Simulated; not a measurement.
Take La₃Tl in the Cu3Au type structure (space group Pm-3m, No. 221; a = 4.9731 Å; relaxed with 0.1 eV smearing) as the base. Axes: x, y, z lie along the cube axes.

All numbers come from PBEsol, without spin-orbit coupling.

Now apply this change: the cell is compressed by 1.81 % along z with no lateral relaxation, atoms relaxed at fixed cell.

Predict the stress tensor and what it implies for the stiffness.

Stress of the strained cell less that of the base (GPa, compression positive):
```
    0.6     0.0     0.0
    0.0     0.6     0.0
    0.0     0.0     1.2
```

Then −Δσ_ii/ε with ε = -0.0181 gives secant stiffness values (nonlinear terms included at this strain): C33 ≈ 67 GPa, C13 ≈ 36 GPa and C23 ≈ 36 GPa.

Stability against distortions was not tested.
